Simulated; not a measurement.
# What uniaxial strain ε_zz = +0.50 % does to Pt

The parent structure is Pt in the fcc (Cu type) structure (space group Fm-3m, No. 225; a = 3.9721 Å; relaxed with 0.1 eV smearing). Axes: x, y, z lie along the cube axes.

Modification: the cell is stretched by 0.50 % along z with no lateral relaxation; the atoms relax in the strained cell.

Method: DFT with PBE, PAW potentials and a 420 eV plane-wave cutoff, no spin-orbit coupling. Γ-centred 28×28×28 mesh, Fermi–Dirac width 0.1 eV.

| quantity | base | changed | shift |
|---|---|---|---|
| volume per atom | 15.67 Å³ | 15.75 Å³ | +0.08 Å³ |
| space group | Fm-3m (No. 225) | I4/mmm (No. 139) | – |
| shortest interatomic distance | 2.809 Å | 2.809 Å | 0.000 Å |
| energy relative to the base (free energy F) | 0 meV/atom | +0.4 meV/atom | +0.4 meV/atom |
| pressure (mean of the normal stresses, compression positive) | 0.0 GPa | -1.2 GPa | -1.2 GPa |
| band gap | zero | zero | – |
| stress (xx, yy, zz, yz, xz, xy; compression positive) | – | (-1.1, -1.1, -1.5, 0.0, 0.0, 0.0) GPa | – |

No phonon test of stability was made. All final runs are without spin polarisation.
